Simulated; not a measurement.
```
CELL_PARAMETERS angstrom
      4.38280     0.00000     0.00000
     -2.19140     3.79562     0.00000
      0.00000     0.00000    26.23774
ATOMIC_POSITIONS crystal
  Zn 0.33333 0.66667 0.99601
  Se 0.33333 0.66667 0.09081
  Zn 0.66667 0.33333 0.11705
  Se 0.66667 0.33333 0.21185
  Zn 0.33333 0.66667 0.23835
  Se 0.33333 0.66667 0.33314
  Zn 0.66667 0.33333 0.35960
  Se 0.66667 0.33333 0.45439
  Zn 0.33333 0.66667 0.48090
  Se 0.33333 0.66667 0.57563
  Zn 0.66667 0.33333 0.60184
  Se 0.66667 0.33333 0.69647
  Cd 0.33333 0.66667 0.73078
  Se 0.33333 0.66667 0.83272
  Cd 0.66667 0.33333 0.86742
  Se 0.66667 0.33333 0.96963
```

Level of theory: PBE (plane waves to 420 eV, PAW). No spin–orbit coupling; PBE gaps are too small against experiment. Its k-point mesh 6×6×1, Fermi–Dirac width 0.01 eV.

This cell holds two materials in layers. Name them, and give its gap.

A (0001) superlattice of 6 layers of ZnSe and 2 of CdSe (both in the wurtzite type), in-plane lattice that of CdSe; the cell holds Zn6Se8Cd2 (ZnSe held in this type, which need not be the stable form).
```
Property                                                                                Result
-----------------------------------------------------------------------  ---------------------
strain of bulk ZnSe held on this lattice, in plane and along the normal  +8.28 %, then -4.21 %
PBE gap of the superlattice over the mesh and listed points off it                     0.64 eV
```
